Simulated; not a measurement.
Start from Sb₂Te₃ in the Bi2Te3 type structure (space group R-3m, No. 166).

```yaml
crystal:
  lattice:
    - [2.13822, 1.23450, 9.94193]
    - [-2.13822, 1.23450, 9.94193]
    - [0.00000, -2.46900, 9.94193]
  atoms:
    - { symbol: Sb, position: [0.39906, 0.39906, 0.39906] }
    - { symbol: Sb, position: [0.60094, 0.60094, 0.60094] }
    - { symbol: Te, position: [0.00000, 0.00000, 0.00000] }
    - { symbol: Te, position: [0.21016, 0.21016, 0.21016] }
    - { symbol: Te, position: [0.78984, 0.78984, 0.78984] }
```

Method: PBE-D3(BJ), PAW, 420 eV (no SOC), earlier PAW set.

Before the change:

- Density: 6.61 g/cm³
- Shortest interatomic distance: 3.005 Å

Now apply this change: the layers are restacked (one layer a cell, next layer not shifted, start P-3m1; a/√3 is a third of the long diagonal of a hexagonal layer's cell, and shifts in brackets are in units of the in-plane vectors) and relaxed.

Starting cell:

```xyz
5
Lattice="-2.1382 -3.7035 0.0000 -2.1382 3.7035 0.0000 0.0000 0.0000 -9.9419" Properties=species:S:1:pos:R:3 pbc="T T T"
Te    -2.1382     1.2345    -9.9419
Sb    -2.1382    -1.2345    -8.2285
Te     0.0000     0.0000    -6.2681
Sb    -2.1382     1.2345    -4.3078
Te    -2.1382    -1.2345    -2.5944
```

Predict the new gap between layers.

The gap between layers amounts to 2.94 Å.

Predict the new energy relative to the base.

The energy rises by 0.01 eV/atom (to 0.01 eV only: unlike meshes or grids).

How does this affect the density?

The density falls by 0.153 g/cm³ (6.61 g/cm³ → 6.45 g/cm³).

Predict the new shortest interatomic distance.

The shortest interatomic distance shrinks by 0.008 Å to 2.997 Å.

Spin-orbit coupling, missing from the scalar runs, can matter with Sb and Te. Stability against distortions was not tested. A zero or small gap of Sb2Te3 can be the functional's error rather than a property of the material.
